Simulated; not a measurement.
CsPbBr3, pressure series

The parent structure is CsPbBr$_{3}$ in the cubic perovskite structure (space group Pm-3m, No. 221; a = 5.8721 Å).

Cell and atoms are relaxed at each pressure.

The values are results of PBEsol (PAW; 420 eV plane waves; without spin-orbit coupling), not measurements.

Notes on the quantities. electron mass: degenerate bands, along [100]; enthalpy: H = E + PV relative to the base's energy.

| change | lattice parameter a | electron mass | hole mass | enthalpy |
|---|---|---|---|---|
| base | 5.872 Å | 0.077, 0.74, 0.74 mₑ (at R) | 0.13 mₑ (at R) | – |
| pressure −2 GPa | 6.122 Å | 0.096, 0.89, 0.89 mₑ (at R) | 0.20 mₑ (at R) | -0.53 eV/atom |
| pressure −1 GPa | 5.976 Å | 0.085, 0.80, 0.80 mₑ (at R) | 0.16 mₑ (at R) | -0.26 eV/atom |
| pressure 0.3 GPa | 5.845 Å | 0.074, 0.72, 0.72 mₑ (at R) | 0.13 mₑ (at R) | +0.08 eV/atom |
| pressure 0.7 GPa | 5.813 Å | 0.071, 0.71, 0.71 mₑ (at R) | 0.12 mₑ (at R) | +0.17 eV/atom |
| pressure 1.5 GPa | 5.754 Å | 0.066, 0.68, 0.68 mₑ (at R) | 0.10 mₑ (at R) | +0.37 eV/atom |
| pressure 3 GPa | 5.665 Å | 0.055, 0.63, 0.63 mₑ (at R) | 0.079 mₑ (at R) | +0.72 eV/atom |
| pressure 5 GPa | 5.569 Å | 0.042, 0.59, 0.59 mₑ (at R) | 0.054 mₑ (at R) | +1.16 eV/atom |
| pressure 7.5 GPa | 5.473 Å | – | – | +1.68 eV/atom |
| pressure 10 GPa | 5.394 Å | – | – | +2.18 eV/atom |

The mesh was chosen for an insulator and is coarse for the gapless case. With Pb present, leaving out spin-orbit coupling can change the band edges. The levels and masses belong to the bands next to the band gap. Load acts through the strain it causes; cell and atoms are relaxed under it. Masses are band curvatures over ±0.01 Å⁻¹ around the edge. Whether these cells are dynamically stable was not tested. No other phases were tried under pressure. All final runs are without spin polarisation. Many cubic perovskites are stable only at high temperature; tilts and polar distortions were not tested. This is not the structure that CsPbBr3 has at room temperature and ambient pressure.
